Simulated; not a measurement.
**The (100) surface of rock-salt ZrN in its 1x1 cell (cut with top plane N + Zr, bottom plane N + Zr)**

Computed with PBE (plane waves to 420 eV, PAW).

Slab: 8 atoms, N4Zr4, 6.9 Å thick at the start (thin: gaps and levels are the slab's own); k 10x10x1, smearing 0.1 eV, dipole-corrected; all atoms relaxed; start symmetry kept, larger cells not searched; no spin, no spin-orbit, no U.

```json
{
 "work_function_of_the_top_face": "2.20 eV",
 "energy_released_by_relaxation": "0.25 eV",
 "cost": "very roughly 2.8 core-minutes"
}
```
